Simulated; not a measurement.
Consider a 32-atom cell of (Ga,In)As started in the zinc blende structure, site fractions Ga 0.375, In 0.625, short-range order -0.07 among the nearest mixed sites of the first mixed sublattice (0 is random, a negative value favours unlike neighbours), space group P1 at the end. Its start:

```xyz
32
Lattice="-6.0304 6.0304 6.0304 6.0305 -6.0303 6.0305 6.0306 6.0305 -6.0304" Properties=species:S:1:pos:R:3 pbc="T T T"
In     5.9606     2.9928    -3.0543
In     5.9935    -0.0359    -0.0701
In     6.0639    -3.0464     2.9977
In     3.0874     6.0093    -2.9946
Ga     0.0554    -0.0136     0.0179
Ga     2.9897     2.9576     0.0146
In     2.9891     0.0713     2.9441
In     6.0409     3.0860     3.0845
In     3.0907    -2.9973     6.0632
In    -0.0157     6.0130     0.0346
Ga     0.0128     3.0009     3.0017
In     2.9968     5.9988     3.0290
In    -0.0222     0.0715     6.0558
Ga     2.9984     3.0316     6.0474
Ga    -3.0292     6.0202     3.0425
Ga    -3.0307     3.0402     5.9737
As     1.4972    -1.5037     4.5149
As     7.5191     1.4912     1.5158
As     1.5870     4.4518    -1.4312
As    -1.5018     1.6713     4.5142
As     1.4110     1.5874     1.4340
As     4.4427     4.4391     1.4204
As     4.4456     1.5811     4.6026
As    -4.4457     4.6147     4.5964
As    -1.4966     4.5382     1.6938
As     1.5945     7.6198     1.4254
As     1.5027     4.3561     4.5186
As     4.6174    -4.6237     4.5950
As     1.6773     1.4986     7.5449
As     4.5261     4.5332    -4.6914
As     4.3618     1.5037    -1.5133
As     4.4480    -1.5929     1.4385
```

The mixing enthalpy is taken against the end members in the zinc blende type, relaxed in the same cell and mesh.

These are PBE (plane waves to 420 eV, PAW) values and carry that method's errors. Spin–orbit coupling is left out; PBE gaps are too small against experiment. Its k-point mesh 3×3×3, Fermi–Dirac width 0.01 eV.

```json
[
 {"end member": "GaAs", "weight": "0.375", "volume per atom (Å³)": "23.70", "PBE gap (eV)": "0.16"},
 {"end member": "InAs", "weight": "0.625", "volume per atom (Å³)": "29.65", "PBE gap (eV)": "0.00"}
]
```

Problem. Predict the alloy's volume, bond lengths, mixing enthalpy and gap.

Solution. 
```
Quantity                                                                                               Result
----------------------------------------------------------  -------------------------------------------------
volume per atom                                                                                      27.29 Å³
As–In bonds (within 1.22 times the sum of covalent radii)        2.665 Å on average, from 2.641 to 2.689 (40)
As–Ga bonds (within 1.22 times the sum of covalent radii)        2.518 Å on average, from 2.483 to 2.547 (24)
mixing enthalpy per site of the mixed sublattice                                                       28 meV
departure of the mean lattice parameter from Vegard's line  under 0.15 %, inside the noise of the relaxations
PBE gap over the mesh and listed points off it                                            closed or nearly so
```
